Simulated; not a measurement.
MgO, element substitutions

Consider MgO in the wurtzite structure (space group P6_3mc, No. 186; a = 3.303 Å, c = 5.021 Å; a cell from a computed database, its experimental status unchecked).

Each row replaces one element on all its sites; cell and atoms are relaxed.

All numbers come from PBEsol/PAW, no spin-orbit coupling.

Before the change:

The band gap comes out as 3.36 eV.

**Question.** The aim is a band gap between 2.09 eV and 2.26 eV. Which of these changes reaches it?
(A) O → C
(B) Mg → Ba
(C) O → Te

**Answer.** B, Mg → Ba. It gives 2.16 eV; O → Te gives 2.39 eV; O → C gives zero. Changes not listed may reach it too

With Te present, leaving out spin-orbit coupling can change the band edges. Whether these cells are dynamically stable was not tested. As relaxed here, MgC is a hypothetical phase, not in the database extracts checked. For BaO in this form, whether it has been made was not checked. The final runs are not spin-polarised. BaO (to P6_3/mmc) and MgC (to P6_3/mmc) changed shape or symmetry markedly on relaxing and may have left the parent's structure type. This is not the structure that BaO has at room temperature and ambient pressure. This is not the structure that MgO has at room temperature and ambient pressure.
